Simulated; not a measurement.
Take TaN in the rock salt structure (space group Fm-3m, No. 225) as the base.

```cif
data_NTa
_chemical_formula_sum 'N1 Ta1'
_space_group_name_H-M_alt 'P 1'
_space_group_IT_number 1
_cell_length_a 3.12266
_cell_length_b 3.12266
_cell_length_c 3.12266
_cell_angle_alpha 60.000
_cell_angle_beta 60.000
_cell_angle_gamma 60.000
loop_
_space_group_symop_operation_xyz
  'x, y, z'
loop_
_atom_site_label
_atom_site_type_symbol
_atom_site_fract_x
_atom_site_fract_y
_atom_site_fract_z
_atom_site_occupancy
N1 N 0.00000 0.00000 0.00000 1
Ta1 Ta 0.50000 0.50000 0.50000 1
```

The other end (x = 1) is NbN in the rock salt structure (space group Fm-3m, No. 225): 10.80 Å³/atom, gap zero.

Level of theory: PBE/PAW, no SOC, earlier PAW set.

Base values:

* **Shortest interatomic distance**: 2.208 Å

One thing is altered: Nb replaces 66.7 % of the Ta, ordered in a cell of 6 atoms (starting symmetry I4/mmm) and fully relaxed.

Starting cell:

```xyz
6
Lattice="0.0000 -2.2097 -2.2097 0.0000 -2.2097 2.2097 -6.6292 2.2097 0.0000" Properties=species:S:1:pos:R:3 pbc="T T T"
N      0.0000     0.0000     0.0000
N     -4.4195     0.0000     0.0000
N     -2.2097    -2.2097     0.0000
Nb    -4.4195    -2.2097     0.0000
Nb    -2.2097     0.0000     0.0000
Ta     0.0000    -2.2097     0.0000
```

Question: Predict the new shortest interatomic distance and mixing energy.

Answer: The shortest interatomic distance drops by 0.054 Å to 2.154 Å; the mixing energy amounts to -0.01 eV/atom (to 0.01 eV only: unlike meshes or grids).

These are small ordered cells, not random alloys; other orderings at the same x differ. Whether these cells are dynamically stable was not tested. The final runs are not spin-polarised. This is not the structure that TaN has at room temperature and ambient pressure.
